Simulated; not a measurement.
Structure of partly ordered In8Ga8Zn8O34 on rock-salt TiN (001) (periodic cell): The frame is taken from a snapshot of dynamics held at 1035 K (mean kinetic temperature of the stretch 1065 K), run with the CHGNet potential and a short-range wall. O and N atoms were pushed apart under 1.9 Å during the dynamics, to hinder bonds among them. The film was packed at a set density and make-up, and crystal atoms are held in the hot stages. The stretch lasted under a few ps.

```xyz
122
Lattice="8.4938 0.0000 0.0000 0.0000 8.4938 0.0000 0.0000 0.0000 19.4985" Properties=species:S:1:pos:R:3 pbc="T T T"
N      2.2192     2.2048     0.3408
N      8.4689     8.4676     0.4750
N      1.9296     6.2906     0.4421
N      8.2981     4.3153     0.4446
N      6.4051     1.9239     0.3991
N      4.1279     0.1077     0.2587
N      6.1717     6.3008     0.0322
N      4.2338     4.2164     0.3536
N      2.1306     0.0548     2.5832
N      8.4039     2.3745     2.5175
N      2.0557     4.2863     2.2369
N      8.2413     6.3764     2.2507
N      6.1971     8.4436     2.3423
N      4.3730     2.1318     2.4152
N      6.3601     4.3524     2.2434
N      3.9997     6.4114     2.2778
N      2.1320     2.2135     4.4044
N      0.0089     0.1836     4.6216
N      1.8635     6.4466     4.6607
N      8.3641     4.3139     4.7102
N      6.4920     2.3710     4.5991
N      4.1546     0.1634     4.4336
N      6.0553     6.4074     4.4604
N      4.1601     4.3791     4.6176
N      2.0716     8.4886     6.6611
N      8.4334     2.2989     6.7616
N      2.1337     4.3928     6.4876
N      8.3074     6.3666     6.3705
N      6.1299     0.1648     6.4020
N      4.0914     2.2863     6.7772
N      6.2903     4.2858     6.5840
N      4.1054     6.8174     6.7776
Ti     8.3067     2.2755     0.2320
Ti     1.9808     8.4601     0.2909
Ti     0.2398     6.4715    19.4073
Ti     1.8850     4.1013     0.3490
Ti     4.4874     2.1691     0.1536
Ti     6.2529     8.2768    19.4825
Ti     4.0662     6.6582     0.0869
Ti     6.2761     4.4089     0.2833
Ti     8.3502     0.3805     2.7000
Ti     2.0435     2.0978     2.3522
Ti     8.3719     4.3905     2.5134
Ti     1.9794     6.5901     2.5526
Ti     4.2276     8.3932     2.2903
Ti     6.2808     2.2960     2.2857
Ti     4.2747     4.3634     2.4585
Ti     6.1700     6.4084     2.1279
Ti     0.0504     2.3391     4.6010
Ti     2.0495     0.0285     4.5296
Ti     8.2808     6.1858     4.4235
Ti     2.2514     4.2838     4.4544
Ti     4.1608     2.1938     4.4892
Ti     6.1281     0.0994     4.5545
Ti     4.0390     6.5884     4.3479
Ti     6.1997     4.3860     4.5674
Ti     8.1949     8.4331     6.6496
Ti     2.0045     2.2386     6.8265
Ti     0.0660     4.3785     6.7826
Ti     1.9797     6.4064     6.8907
Ti     4.0511     0.3329     6.9051
Ti     6.3813     2.3397     6.7966
Ti     4.1418     4.1212     6.7674
Ti     6.1120     6.4996     6.8641
In     3.8750     6.6745    13.8258
In     6.3088     6.2837    12.1249
In     4.0938     4.3498    17.5662
In     8.0128     8.2820    16.3086
In     1.1407     7.2815    12.3082
In     1.8589     2.1572    17.3008
In     6.1017     3.7651     9.9052
In     2.9639     1.1504    10.5897
Ga     2.0230     6.6626    16.9842
Ga     6.4799     3.2373    14.0045
Ga     1.1442     4.3476    14.6016
Ga     4.0663     3.6201    12.1531
Ga     8.1320     6.2799     9.1508
Ga     0.7439     3.1263    11.7752
Ga     0.2589     1.4662     8.9394
Ga     4.6960     7.9630    16.4229
Zn     7.9013     0.8904    12.7192
Zn     2.2607     1.2142    13.9956
Zn     6.4421     2.6092    16.7816
Zn     7.0579     5.4082    16.2976
Zn     4.9994     0.7734    13.8253
Zn     2.2517     4.6069     9.4123
Zn     4.0356     6.8555     9.8836
Zn     5.8619     0.6875    10.1605
O      6.3254     1.5556    14.7483
O      1.8865     0.0860    17.6070
O      2.0340     4.3409    18.0041
O      6.2184     8.4229    12.1432
O      3.5976     0.1225    15.1463
O      6.1653     0.1646    17.4350
O      4.1285     4.3313     8.4963
O      2.8145     7.6136    11.3009
O      4.6717     5.3200    10.9912
O      2.4475     3.8541    11.2750
O      1.8453     6.2632     8.7959
O      3.5670     1.6927    12.5772
O      6.4209     6.1771     8.6043
O      4.9216     2.4386    10.7386
O      5.4374     6.5867    15.3955
O      4.2643     2.3746    17.6205
O      8.4936     6.3844    17.4268
O      0.0415     4.4176     8.5912
O      8.1241     1.7919    17.6852
O      8.0554     6.7574    10.9292
O      6.7579     1.9752     8.8438
O      2.0597     5.9043    15.1633
O      3.7379     6.5511    17.5222
O      0.9456     1.3312    10.7157
O      1.4722     2.5143    15.2567
O      6.5389     4.1887    17.7793
O      7.5647     2.7370    12.2412
O      4.0385     0.2644     8.8589
O      4.7272     3.8573    13.9394
O      7.5911     4.3163    15.0994
O      0.4596     0.1169    14.0791
O      1.9897     2.5635     8.6969
O      8.3939     8.1437     8.4646
O      0.6549     4.9717    12.8747
```

The numbers are results of PBE, scalar-relativistic without spin-orbit coupling (plane waves to 420 eV, PAW), not measurements. Sampling: a 2×2×1 Γ-centred mesh; Fermi-Dirac width 0.1 eV; no spin polarisation.

What static pressure (without the ions' kinetic part) does the frame have on this sampling and cutoff?

2.69 GPa

Give the forces on the atoms.


```tsv
atom	Fx	Fy	Fz
N1	-1.58	-1.41	-0.74
N2	-0.23	-0.29	-0.90
N3	2.60	1.88	-1.06
N4	1.99	-0.42	-1.37
N5	-0.80	1.65	-1.13
N6	0.76	-0.27	-0.95
N7	-0.06	1.81	0.50
N8	-0.17	0.08	-0.66
N9	-1.68	0.77	-2.67
N10	0.56	-1.62	-1.17
N11	0.22	0.06	3.01
N12	1.29	1.26	1.18
N13	1.43	1.30	0.04
N14	-2.16	0.58	-0.74
N15	-1.42	-0.23	2.26
N16	1.49	-0.02	-0.28
N17	-0.38	0.22	1.85
N18	-1.66	-0.53	-0.02
N19	1.27	-0.21	-1.31
N20	0.78	-0.08	-1.99
N21	-2.23	-1.70	0.31
N22	-0.40	-0.69	0.81
N23	1.85	1.32	0.32
N24	0.65	-0.35	-1.02
N25	-0.66	1.61	-0.28
N26	-0.11	-1.39	-0.23
N27	-0.95	-0.77	0.71
N28	-0.06	1.31	2.40
N29	1.16	-0.36	2.84
N30	0.91	-1.84	-1.31
N31	-0.45	0.52	0.41
N32	0.42	-2.20	-1.00
Ti33	0.21	-2.20	-0.62
Ti34	0.10	1.82	0.30
Ti35	-4.89	-0.69	1.03
Ti36	0.56	1.56	0.48
Ti37	-2.33	-0.95	0.53
Ti38	0.76	1.83	0.47
Ti39	-0.57	-2.45	1.83
Ti40	0.63	-0.49	-1.73
Ti41	-0.18	-2.85	-3.37
Ti42	0.65	0.81	0.75
Ti43	0.48	-1.28	-1.34
Ti44	-1.00	-1.97	-1.55
Ti45	-0.06	2.25	0.66
Ti46	1.31	-0.65	2.52
Ti47	-1.16	-0.44	-1.37
Ti48	0.91	-0.01	2.23
Ti49	-0.65	-0.31	0.09
Ti50	0.38	0.97	1.55
Ti51	0.21	2.92	0.62
Ti52	-1.97	0.78	-0.17
Ti53	0.65	0.33	-0.58
Ti54	0.88	-0.20	-1.99
Ti55	0.89	-1.12	2.18
Ti56	-0.54	-0.76	-0.52
Ti57	1.58	0.30	-1.85
Ti58	0.27	0.27	-0.16
Ti59	-1.13	-0.53	-0.93
Ti60	1.69	1.65	-0.41
Ti61	-0.12	-2.50	0.71
Ti62	0.22	-0.64	-1.17
Ti63	0.05	3.17	0.23
Ti64	-1.18	-0.65	-1.42
In65	-0.24	-1.24	0.45
In66	0.46	-0.33	0.05
In67	1.17	2.00	-0.70
In68	0.17	1.35	-0.43
In69	-1.32	-2.00	0.68
In70	-0.61	0.11	-0.22
In71	0.45	2.49	-1.30
In72	1.58	0.41	-0.74
Ga73	-2.62	-0.05	-1.38
Ga74	0.77	1.20	-0.69
Ga75	-1.22	0.06	0.09
Ga76	0.41	-0.51	0.04
Ga77	2.39	0.33	0.60
Ga78	1.77	2.18	-0.08
Ga79	-0.34	0.94	0.11
Ga80	1.60	-0.64	1.31
Zn81	-1.25	-0.37	-0.06
Zn82	-0.58	0.09	0.53
Zn83	0.66	-2.16	0.01
Zn84	-1.68	3.17	2.54
Zn85	-1.20	-0.50	-2.13
Zn86	0.92	-2.36	0.47
Zn87	-0.79	-0.31	-0.36
Zn88	-0.16	0.37	0.47
O89	1.67	1.16	1.73
O90	0.17	-1.59	0.55
O91	-0.13	0.06	-2.64
O92	-0.47	0.96	-0.60
O93	-0.43	0.49	-0.60
O94	-1.31	-0.69	0.57
O95	0.23	0.39	1.66
O96	1.37	0.50	-0.99
O97	0.86	0.00	0.10
O98	-1.42	-0.63	-0.64
O99	-0.29	1.46	-0.93
O100	-0.93	-0.45	1.71
O101	-1.59	0.57	0.46
O102	-1.29	-1.05	0.91
O103	0.96	-0.16	0.63
O104	-0.14	-1.82	0.00
O105	1.27	0.26	0.60
O106	-0.54	0.75	1.88
O107	1.29	0.95	0.56
O108	0.21	-0.20	0.24
O109	0.97	-0.68	0.00
O110	0.17	0.01	1.27
O111	1.52	-0.01	0.95
O112	-2.02	0.71	0.98
O113	0.40	1.68	-0.63
O114	-1.73	0.84	-0.22
O115	-1.71	0.08	1.02
O116	0.97	-0.80	1.33
O117	0.05	0.26	-1.37
O118	1.79	-3.17	-3.11
O119	1.10	-0.71	-0.45
O120	-0.71	-1.38	-0.31
O121	-0.15	0.70	1.01
O122	0.47	-0.67	0.27
```
(forces in eV/Å)
